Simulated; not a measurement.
**LaNbO4 (I4₁/a, No. 88, 12 atoms in the cell; start COD 1536266; the formula has other measured phases)**

Method: r²SCAN+SOC (PAW).

Numerical settings: plane-wave cutoff 560 eV, 10×10×10 k mesh, Fermi–Dirac smearing 0.01 eV, PAW data made under PBE.

Cell (measured lattice):

```cif
data_La4Nb4O16
_chemical_formula_sum 'La4 Nb4 O16'
_space_group_name_H-M_alt 'I41/a :1'
_space_group_IT_number 88
_space_group_name_Hall 'I 4bw -1bw'
_cell_length_a 5.40010
_cell_length_b 5.40010
_cell_length_c 11.66610
_cell_angle_alpha 90.000
_cell_angle_beta 90.000
_cell_angle_gamma 90.000
loop_
_space_group_symop_operation_xyz
  'x, y, z'
  '-y, x+1/2, z+1/4'
  '-x+1/2, -y+1/2, z+1/2'
  'y+1/2, -x, z+3/4'
  '-x, -y+1/2, -z+1/4'
  'y, -x, -z'
  'x+1/2, y, -z+3/4'
  '-y+1/2, x+1/2, -z+1/2'
  'x+1/2, y+1/2, z+1/2'
  '-y+1/2, x, z+3/4'
  '-x, -y, z'
  'y, -x+1/2, z+1/4'
  '-x+1/2, -y, -z+3/4'
  'y+1/2, -x+1/2, -z+1/2'
  'x, y+1/2, -z+1/4'
  '-y, x, -z'
loop_
_atom_site_label
_atom_site_type_symbol
_atom_site_symmetry_multiplicity
_atom_site_Wyckoff_symbol
_atom_site_fract_x
_atom_site_fract_y
_atom_site_fract_z
_atom_site_occupancy
La1 La 4 b 0.00000 0.00000 0.50000 1
Nb1 Nb 4 a 0.00000 0.00000 0.00000 1
O1 O 16 f 0.24410 0.15990 0.08500 1
```
(The calculation used a cell of 12 atoms; values per cell refer to that cell.)

| Property | Value |
|---|---|
| band gap | 4.71 eV (indirect) |
| smallest direct gap on the k points sampled | 4.80 eV |
| Γ–Γ gap | 5.03 eV |

Note: the file's cell can be that of a phase stable at another temperature; cell and atoms aren't relaxed at this level (largest force component 0.11 eV/Å, pressure 0.6 GPa).

Static lattice: no zero-point or thermal effects.

Computing time: roughly 70 core-minutes.
